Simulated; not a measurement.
**Pulling apart hcp Re on a (10-11) plane**

A periodic column of 12 atoms of hcp Re on a (10-11) plane, 12.7 Å high with a cross-section of 14.11 Å², is opened rigidly by δ between two planes (Re and Re) that lie 1.77 Å apart in the crystal; no atom relaxes. E is the energy per area over the closed crystal. It reaches 6.83 J/m² at δ = 3.5 Å and 6.874 J/m² at 7 Å, which is taken as W, the work of separation into unrelaxed faces. Rose's binding relation, made for metals, has E = W·[1 - (1 + t)·exp(-t)] with t = δ/λ, so each row gives a t, and t should be a line through zero in δ. At large t a small error in W moves t much: 1 % in W is about 0.05 at t = 3. The numbers are results of PBE (plane waves to 420 eV, PAW), not measurements. All rows share a 15×8×4 k mesh and Fermi-Dirac smearing of 0.1 eV (energies taken to zero smearing), without spin polarisation or spin-orbit coupling.

| δ (Å) | t | E (J/m²) |
|---|---|---|
| 0.30 | 0.54 | 0.697 |
| 0.45 | 0.81 | 1.337 |
| 0.60 | 1.08 | 2.023 |
| 0.80 | 1.45 | 2.912 |
| 1.00 | 1.81 | 3.714 |
| 1.70 | ? | ? |

Fit t against δ with a straight line, and predict the withheld value at δ = 1.70.

With u = δ - 0.63, the rows have u = -0.33000, -0.18000, -0.03000, 0.17000, 0.37000. Means: u 0, t 1.138. About the means, the sum of products is 0.55980 and the sum of squares of u is 0.30800; the slope is their ratio. Least squares gives t = 1.138 + 1.818·u. Residuals (row less fit): 0.002, -0.001, -0.003, 0.003, -0.001; standard error 0.003 (degrees of freedom: 3). The slope gives λ = 0.55 Å, and the line's value at δ = 0 is -0.01, where the relation has zero. The relation's largest opening stress is W/(e·λ) = 6.874/(2.718 × 0.55) × 10 = 46 GPa; the steepest step between computed openings has 46 GPa. At the withheld row, u = 1.07000, so t = 1.138 + 1.818 × 1.07000 = 3.083. The calculation gives 3.15, 0.067 above the prediction (2.6 % of the range of t in the table). The row lies outside the fitted rows, so this is an extrapolation.

 Openings of 0.15, 1.3, 2.2 and 2.8 Å were run too and aren't shown. Only series are tabulated where E rises all the way to W of 0.6 J/m² or more and the shown t lie near a line through zero, so the table doesn't show how often the relation holds.

In energy, the predicted t means E = 6.874 × [1 - (1 + 3.08)·exp(-3.08)] = 5.59 J/m², against 5.65 J/m² from the run.

Each row is one calculation, so residuals can be the form's limits or numerical noise.
